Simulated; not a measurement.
Worked example: self-consistent single point of YbCdNi4 (F-43m, 6 atoms in the cell) in the unnamed code.

Level of theory: LDA (PW92) with spin-orbit coupling, PAW files made with PBE (plane waves; the unnamed code).

```
YbCdNi4
1.0
   -2.40488     2.40488     3.40102
    2.40488    -2.40488     3.40102
    2.40488     2.40488    -3.40102
Yb Cd Ni
1 1 4
Direct
  0.25000   0.75000   0.50000
  0.00000   0.00000   0.00000
  0.12515   0.37505   0.75010
  0.62495   0.37505   0.24990
  0.62495   0.87485   0.24990
  0.62495   0.37505   0.75010
```

Reference input (self-consistent single point, DFT, LDA (PW92), plane waves, PAW files made with PBE): kpoints.mp_grid.grid = 9 9 9; hamiltonian.xc = lda; hamiltonian.pseudopotentials = {kind: paw} (an earlier, softer set of the program's PAW files); scf.occupations.method = gaussian; scf.occupations.width = 0.01 Ry. This run's input differs from it in these lines:

Unnamed-code input:
```diff
@@ -16,3 +16,6 @@
   xc: lda
-  pseudopotentials: { paw: { folder: ./paw }, kind: paw }
+  pseudopotentials: { paw: { folder: ./paw }, kind: paw_fr }
+magnetization:
+  noncollinear: true
+  spin_orbit: true
 scf:
```

Output (repeated stretches shortened):

```
SCF iter   1: F=—  HF=-44802.842497 eV  |F-HF|=—  |Δ(HF+E_count)|=         —  Δρ=6.80e-1  dr2=3.46e2  dr2_m=0.00e0 (ungated)  ethr=3.10e-3  |M|=0.00e0 ∫|m|=0.00e0 μB  |m|>n=0.0e0 m-floor=0.0e0 τ_xc=0.0e0  β_m=0.30  ⟨swp⟩=8.1  Hψ=27242  notcnv=0  defer=38
all-band conjugate gradients solve this SCF's bands
preconditioner: auto → Kerker (q_TF=auto, 2.911 Å⁻¹)
spin=Noncollinear: Kerker preconditioning applied to the charge; magnetization (m_x, m_y, m_z) channels mix plain (no charge-response kernel on spin).
   [... lines left out ...]
SCF iter  19: F=—  HF=-44793.345454 eV  |F-HF|=—  |Δ(HF+E_count)|=   6.20e-8  Δρ=2.86e-5  dr2=5.50e-7  dr2_m=0.00e0 (ungated)  ethr=5.48e-10  |M|=0.00e0 ∫|m|=0.00e0 μB  |m|>n=0.0e0 m-floor=0.0e0 τ_xc=0.0e0  β_m=0.71  ⟨swp⟩=2.0  Hψ=6595  notcnv=0  defer=520
SCF iter  20: F=-44793.345454 eV  HF=-44793.345454 eV  |F-HF|=9.24e-10  |Δ(HF+E_count)|=   1.38e-8  Δρ=1.34e-6  dr2=8.60e-10  dr2_m=0.00e0 (ungated)  ethr=8.62e-11  |M|=0.00e0 ∫|m|=0.00e0 μB  |m|>n=0.0e0 m-floor=0.0e0 τ_xc=0.0e0  ⟨swp⟩=13.9  Hψ=33823  notcnv=0…
SCF 1 converged in 20 iterations: F = -44793.345454 eV  dr2 = 8.60e-10
Magnetization: |M| = 0.0000 μB,  M = (+0.0000, +0.0000, +0.0000) μB
Absolute magnetization: 0.0000 μB (∫|m|)
  site 0: m = (+0.0000, +0.0000, +0.0000) μB, |m| = 0.0000 μB  (R = 1.16 Å)
  site 1: m = (+0.0000, +0.0000, +0.0000) μB, |m| = 0.0000 μB  (R = 1.16 Å)
  site 2: m = (+0.0000, +0.0000, +0.0000) μB, |m| = 0.0000 μB  (R = 0.99 Å)
  site 3: m = (+0.0000, +0.0000, +0.0000) μB, |m| = 0.0000 μB  (R = 0.99 Å)
  site 4: m = (+0.0000, +0.0000, +0.0000) μB, |m| = 0.0000 μB  (R = 0.99 Å)
  site 5: m = (+0.0000, +0.0000, +0.0000) μB, |m| = 0.0000 μB  (R = 0.99 Å)
Free energy (F): -44793.345454 eV
Internal energy: -44793.243675 eV  (E = F + TS)
E sigma→0 (E₀):  -44793.294564 eV
Entropy (-TS):   -0.101780 eV (-16.963 meV/atom)
Fermi energy:    18.500963 eV
   [... lines left out ...]
  atom   6  Ni    -0.14969594    -0.00000000     0.10585101
--- Stress (GPa, compression-positive) ---
       -0.103210       0.000000      -0.000000
        0.000000      -0.103210       0.000000
       -0.000000      -0.000000      -0.103210
  P = ⅓ Tr σ = -0.1032 GPa (-1.032 kbar)
  The stress holds the Pulay correction. Without it, at fixed plane waves, as pw.x and ABINIT print it: P = -0.2222 GPa
```

The run converged in 20 iterations. No starting moments were set, so it stayed non-magnetic, as did the reference run; the zero moments don't show that the ground state is non-magnetic. The Yb 4f electrons are treated in plain LDA, without a Hubbard U. Against the reference run the pressure goes from 0.22 to -0.10 GPa and the largest force goes from 0.174 to 0.183 eV/Å.

The starting cell comes from a database of computed structures (which also holds hypothetical and non-ambient phases and stackings), without a prior relaxation at this level. Its lattice was rescaled by a random factor within 2.5 % of one. The unnamed code's pressure includes its estimate of the finite-basis (Pulay) stress.

Cost on one core of a shared machine: roughly 5 min.
